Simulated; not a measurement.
Si (diamond structure), cut as [100] wire, round, centred on atom, 1.00 nm across, its surface passivated with hydrogen (21 Si and 20 H atoms per period); geometry relaxed with PBE. The relaxation kept the symmetry of its start, so a lower minimum of less symmetry isn't excluded. The period along the axis is held at the bulk value. With PBE the gap on the k-mesh of the run is 2.74 eV. k-points: Γ-centred 1×1×5 mesh; occupations: Fermi-Dirac, 0.020 eV; spin polarisation not allowed. No spin-orbit coupling.

Question: What gap does HSE06 give on the same geometry and mesh?

Answer: 3.48 eV, wider by 0.74 eV.
